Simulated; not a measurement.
# CdTe under a change: holes 5.0×10^20 cm⁻³

Start from CdTe in the zinc blende structure (space group F-43m, No. 216; a = 6.6180 Å).

Perturbation: hole doping at 5.0×10^20 cm⁻³ (0.0362 per cell), with a uniform compensating background at fixed cell and a 300 K Fermi–Dirac width.

Computed with PBE (PAW, no SOC). Settings: 20×20×20 k-points, 0.0259 eV Fermi–Dirac smearing.

```json
[
 {"quantity": "gap between the host's bands", "base": "0.59 eV", "changed": "0.60 eV", "shift": "+0.02 eV"},
 {"quantity": "gap character", "base": "direct at Γ", "changed": "direct at Γ", "shift": "–"},
 {"quantity": "valley order (the lowest conduction-band minima on the path, energy above the VBM, named in the base's zone)", "base": "Γ 0.59 eV; L along ⟨111⟩ 1.76 eV", "changed": "Γ 0.60 eV; L along ⟨111⟩ 1.78 eV", "shift": "–"},
 {"quantity": "Fermi level relative to the doped band's edge (positive inside the band; to 0.05 eV)", "base": "–", "changed": "+0.10 eV", "shift": "–"}
]
```

Final structure:

```
CELL_PARAMETERS angstrom
      0.00000     3.30902     3.30902
      3.30902     0.00000     3.30902
      3.30902     3.30902     0.00000
ATOMIC_POSITIONS crystal
  Te 0.75000 0.75000 0.75000
  Cd 0.00000 0.00000 0.00000
```
Cell charge +0.036233.

Cost of the whole job for the changed cell (relaxation, final SCF and bands): very roughly 70 core-seconds.

Charged cell with a jellium background: band edges are those of the host's band count, and energies are not comparable with the neutral cell. Spin-orbit coupling is missing from the scalar runs, and it is large for Te. No symmetry-breaking start was tried, so stability is untested.
